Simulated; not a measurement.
Take ZrSi$_{2}$ (space group Cmcm, No. 63) as the base.

```
ZrSi2
1.0
    1.85222    -7.39608     0.00000
    1.85222     7.39608     0.00000
    0.00000     0.00000     3.67894
Si Zr
4 2
Direct
  0.94684   0.05316   0.75000
  0.05316   0.94684   0.25000
  0.24979   0.75021   0.75000
  0.75021   0.24979   0.25000
  0.60537   0.39463   0.75000
  0.39463   0.60537   0.25000
```

Cartesian axes are those of the cell as printed.

All numbers come from PBE (PAW, no spin-orbit coupling).

Strains are applied to the cell and any free atomic positions relax; under biaxial strain the out-of-plane vector relaxes too.

One change was made to it. Results:

```json
[
 {"quantity": "pressure (mean of the normal stresses, compression positive)", "base": "0.0 GPa", "after": "2.0 GPa"},
 {"quantity": "energy relative to the base (free energy F)", "base": "0 meV/atom", "after": "+12 meV/atom"},
 {"quantity": "band gap", "base": "zero", "after": "zero"}
]
```

Question: Which of these changes matches the shifts?
A) biaxial strain −0.49 %, plane normal [001], relaxed out of plane
B) biaxial strain −3.90 %, plane normal [001], relaxed out of plane
C) strain tensor (xx, yy, zz, yz, xz, xy) = (−1.37, +1.37, −0.90, +1.54, +0.83, +0.30) %

Answer: C, strain tensor (xx, yy, zz, yz, xz, xy) = (−1.37, +1.37, −0.90, +1.54, +0.83, +0.30) %. For comparison, the energy relative to the base in the other runs: biaxial strain −3.90 %, plane normal [001], relaxed out of plane gives +41 meV/atom; biaxial strain −0.49 %, plane normal [001], relaxed out of plane gives +0.6 meV/atom.

Without a gap, meshes like the base's 13×13×13 leave anisotropic stresses uncertain by several tenths of a GPa, and small strain energies with them. Whether these cells are dynamically stable was not tested. All final runs are without spin polarisation.
